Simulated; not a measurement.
## Response to strain in PbSe

Base system: PbSe in the rock salt structure (space group Fm-3m, No. 225).

```xyz
2
Lattice="0.0000 3.0204 3.0204 3.0204 0.0000 3.0204 3.0204 3.0204 0.0000" Properties=species:S:1:pos:R:3 pbc="T T T"
Pb     0.0000     0.0000     0.0000
Se     3.0204     3.0204     3.0204
```

Cartesian axes are those of the cell as printed.

Strains are applied to the cell and any free atomic positions relax; under biaxial strain the out-of-plane vector relaxes too.

All numbers come from an electronic-structure code, LDA, PAW, cutoff 420 eV, scalar-relativistic without spin-orbit coupling.

Candidates:
(a) biaxial strain +1.00 %, plane normal [001], relaxed out of plane
(b) biaxial strain +2.00 %, plane normal [001], relaxed out of plane
(c) biaxial strain +2.50 %, plane normal [001], relaxed out of plane
(d) biaxial strain +3.00 %, plane normal [001], relaxed out of plane
(e) biaxial strain +1.50 %, plane normal [001], relaxed out of plane

Notes on the quantities. energy relative to the base: free energy F.

Task: Order them by energy relative to the base, highest first.

Result: (d) biaxial strain +3.00 %, plane normal [001], relaxed out of plane (+22 meV/atom), (c) biaxial strain +2.50 %, plane normal [001], relaxed out of plane (+16 meV/atom), (b) biaxial strain +2.00 %, plane normal [001], relaxed out of plane (+10 meV/atom), (e) biaxial strain +1.50 %, plane normal [001], relaxed out of plane (+5.9 meV/atom), (a) biaxial strain +1.00 %, plane normal [001], relaxed out of plane (+2.7 meV/atom)

Whether these cells are dynamically stable was not tested. The final runs are not spin-polarised.
